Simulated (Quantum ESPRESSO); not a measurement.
**Several settings converged on V (Im-3m, 1 atom in the cell)**

```yaml
crystal:
  lattice:
    - [1.50743, 1.50743, 1.50743]
    - [-1.50743, 1.50743, 1.50743]
    - [-1.50743, -1.50743, 1.50743]
  atoms:
    - { symbol: V, position: [0.00000, 0.00000, 0.00000] }
```

Base method: PBE, PseudoDojo standard norm-conserving (PBE) pseudopotentials (plane waves; Quantum ESPRESSO 7.5).

Base settings: ecutwfc = 85 Ry; occupations = smearing; smearing = gaussian; degauss = 0.0073499 Ry; potentials = {V: V.upf}; K_POINTS = automatic 15 15 15 0 0 0; conv_thr = 1e-11 Ry.

The count of work is k-points × plane waves × bands × iterations; it is no time. Core times come from one kind of shared machine, to one figure; runs under 30 s give none.

**The width of Fermi-Dirac smearing**

In this ladder: smearing = fermi-dirac; K_POINTS = automatic 24 24 24 0 0 0.

Narrow widths need finer meshes than wide ones, so the last steps can hold mesh noise.

Only quantities that move along the ladder and can be compared are tabulated; pressure is left out, as mesh noise rules it at narrow widths.

| degauss | free energy less the last step's (meV/atom) | energy extrapolated to zero width less the last step's (meV/atom) |
|---|---|---|
| 0.073499 Ry | -2225.65 | -127.76 |
| 0.036749 Ry | -585.99 | -35.08 |
| 0.02205 Ry | -224.24 | -21.09 |
| 0.0147 Ry | -102.89 | -8.37 |
| 0.0073499 Ry | -22.09 | -0.79 |
| 0.0036749 Ry | 0.00 | 0.00 |

Widest degauss that holds the free energy within 5 meV/atom: not settled: the last two steps still differ by 22 meV/atom, over half the tolerance, so the ladder does not show it.

Widest degauss that holds the energy extrapolated to zero width within 2 meV/atom of the last step, with all finer ones: 0.0073499 Ry; the step before is off by 8.4 meV/atom.

The extrapolation to zero width removes most of the smearing's effect on the energy.

**The width of Methfessel-Paxton smearing**

In this ladder: smearing = methfessel-paxton; K_POINTS = automatic 24 24 24 0 0 0.

Narrow widths need finer meshes than wide ones, so the last steps can hold mesh noise.

Only quantities that move along the ladder and can be compared are tabulated; pressure is left out, as mesh noise rules it at narrow widths.

| degauss | free energy less the last step's (meV/atom) |
|---|---|
| 0.073499 Ry | -26.32 |
| 0.036749 Ry | -6.08 |
| 0.02205 Ry | -0.95 |
| 0.0147 Ry | -0.27 |
| 0.0073499 Ry | -0.15 |
| 0.0036749 Ry | 0.00 |

Widest degauss that holds the free energy within 5 meV/atom of the last step, with all finer ones: 0.02205 Ry; the step before is off by 6.1 meV/atom.

**The mesh under tetrahedron occupations**

In this ladder: occupations = tetrahedra_opt; smearing = default; degauss = default.

Only quantities that move along the ladder and can be compared are tabulated.

| K_POINTS | free energy less the last step's (meV/atom) | pressure (GPa) | count of work / last | core time / last (rough) |
|---|---|---|---|---|
| automatic 6 6 6 0 0 0 | 90.73 | -0.69 | 0.011 | – |
| automatic 8 8 8 0 0 0 | 49.38 | -2.40 | 0.021 | – |
| automatic 10 10 10 0 0 0 | 27.27 | -2.50 | 0.038 | – |
| automatic 12 12 12 0 0 0 | 17.77 | -2.80 | 0.058 | – |
| automatic 15 15 15 0 0 0 | 9.07 | -2.98 | 0.096 | 0.08 |
| automatic 18 18 18 0 0 0 | 4.76 | -3.07 | 0.16 | 0.1 |
| automatic 23 23 23 0 0 0 | 1.79 | -3.14 | 0.29 | 0.2 |
| automatic 29 29 29 0 0 0 | 0.52 | -3.17 | 0.55 | 0.4 |
| automatic 36 36 36 0 0 0 | 0.00 | -3.18 | 1.0 | 1 |

Coarsest K_POINTS that holds the pressure within 0.1 GPa of the last step, with all finer ones: automatic 23 23 23 0 0 0, at 0.29 of the last step's count of work and about 0.2 of the last step's time; the step before is off by 0.11 GPa.

Coarsest K_POINTS that holds the free energy within 2 meV/atom of the last step, with all finer ones: automatic 23 23 23 0 0 0, at 0.29 of the last step's count of work and about 0.2 of the last step's time; the step before is off by 4.8 meV/atom.

Two neighbours can agree and both be off: automatic 8 8 8 0 0 0 and automatic 10 10 10 0 0 0 differ by 0.10 GPa in the pressure, yet both lie about 0.68 GPa or more from the last step.

On the base run: the starting cell has typed, rounded lattice constants, without a prior relaxation at this level. Its lattice was rescaled by up to half a per cent. Spin polarisation is off. In the base run, with a pressure of about -3 GPa the cell is away from its equilibrium volume at this level.

Left out of this page: 4 runs of the series outside the window shown, repeating another row's setting, or not comparable.
